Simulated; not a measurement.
Cs2AgBiBr6: strain along the normal

Cs2AgBiBr6 (Fm-3m, 35.005 Å³/atom and stress up to 0.01 GPa in the relaxed cell) under an equal strain ε in the (111) plane with the normal axis free, as in a coherent film. PBEsol in a plane-wave DFT program (PAW, default set), 420 eV, 5×5×5 Γ-centred mesh, Fermi-Dirac smearing 0.05 eV; ions are relaxed, or left where forces stay under 0.02 eV/Å, within the symmetry of each cell.

Here s stands for strain and y for normal strain.

| strain (%) | normal strain (%) |
|---|---|
| -2.50 | ? |
| -1.25 | 1.53 |
| -0.63 | 0.76 |
| 0.00 | 0.00 |
| 0.63 | -0.78 |
| 1.25 | -1.50 |

### Question
Fit y against s with a straight line, and predict the withheld value at s = -2.50.

### Answer
Means: s 0, y 0.002. About the means, the sum of products is -4.7577 and the sum of squares of s is 3.9188; the slope is their ratio. Least squares gives y = 0.002 - 1.2141·s. Residuals (row less fit): 0.010, -0.007, -0.002, -0.017, 0.016; standard error 0.015 (degrees of freedom: 3). The slope, -1.214 ± 0.008, is the elastic response of the normal axis. At the withheld row, y = 0.002 - 1.2141 × (-2.50) = 3.037%. The calculation gives 3.11%, 0.073% above the prediction (1.6 % of the range of y in the table with this value included). The row lies outside the fitted rows, so this is an extrapolation. From the scatter of the fitted rows alone, a prediction at this place has a standard error of 0.025%, so the miss is 2.9 times that.

A polynomial of degree 2 through the 8 other runs of the series gives 3.13 there, so most of the miss is curvature that the fit leaves out. The symmetry kept in each run allows neither octahedral tilts nor polar shifts, which such crystals can show under strain. The start is a measured cell from the literature; how it stands against other phases or cation orders wasn't checked. Spin-orbit coupling is left out, which can shift these values for the heavy elements here. Rows are the converged runs of the series near zero and its far end; series whose fitted rows scatter by over a few per cent of the range, as at a crossing or softening among them, aren't shown in this form, nor equations of state whose B0' disagrees with the runs' pressures. Most that stay on the fit to the last digits aren't either.
